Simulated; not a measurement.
Reference: Mg2Ge (Fm-3m), r2SCAN with spin-orbit coupling, rigid bands (plane waves, PAW); axes and stresses refer to this cell.

```
Mg2Ge
1.0
    0.00000     3.18342     3.18342
    3.18342     0.00000     3.18342
    3.18342     3.18342     0.00000
Mg Ge
2 1
Direct
  0.75000   0.75000   0.75000
  0.25000   0.25000   0.25000
  0.00000   0.00000   0.00000
```

The electron conductivity mass is 0.27 mₑ. The hole conductivity mass is 0.45 mₑ and the band gap comes out as 0.38 eV.

**Question.** Change: uniaxial stress along [111] of 1 GPa (compression positive). What happens to electron conductivity mass, hole conductivity mass, band gap?

**Answer.** electron conductivity mass moves little, to 0.27 mₑ; hole conductivity mass falls to 0.42 mₑ; band gap drops to 0.35 eV.

**Question.** Change: uniaxial stress along [111] of 2 GPa (compression positive). What happens to electron conductivity mass, hole conductivity mass, band gap?

**Answer.** electron conductivity mass moves little, to 0.26 mₑ; hole conductivity mass shrinks to 0.36 mₑ; band gap drops to 0.30 eV.

Masses are for dilute carriers at 300 K, harmonic means over directions unless an axis is named. Stresses and pressures are the targets of the relaxation.  The structure type is held under load, also where the real crystal would transform.
